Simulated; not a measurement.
**SiH2 on the (100) surface of silicon (p(2x2) alternately buckled dimers; a constructed slab, bottom: dihydride, held), one in a cell of 60 Å², started at the site 'bridge Si-Si (span 2.2 Å)'**

Method: PBE (plane waves to 420 eV, PAW).

Slab: 43 atoms, 10.6 Å thick at the start with caps and adatoms under the adsorbate (thin: gaps and levels are the slab's own); k 3x3x1, smearing 0.01 eV, dipole-corrected; 20 atoms held, the rest relaxed; symmetry of the start imposed; no spin, no spin-orbit, no U, no dispersion correction. At the end it is bonded to Si. In PBE this state lies 1.40 eV over the lowest of the starts that converged ('over Si at depth 1.5 Å').

```yaml
energy of the end state, in which the adsorbate rearranged the host, against SiH4(g) − H2(g): 0.79 eV
change of the step from the bottom to the top vacuum level, against the clean slab: -0.60 eV
energy released by relaxation: 1.28 eV
height of the binding atom over the mean of the host atoms within 0.3 Å of the top one: 1.449 Å
largest move of a host atom: 0.96 Å
caution: the clean host was not checked against rearrangement in a larger or rattled cell
caution: the host itself rearranges in this cell, so the energy holds part of a reconstruction
note: in the relaxation the adsorbate left its starting site by 2.0 Å
cost: around 21 core-minutes (rough)
```

A negative adsorption energy means that the adsorbate is more stable on the surface than in its reference.
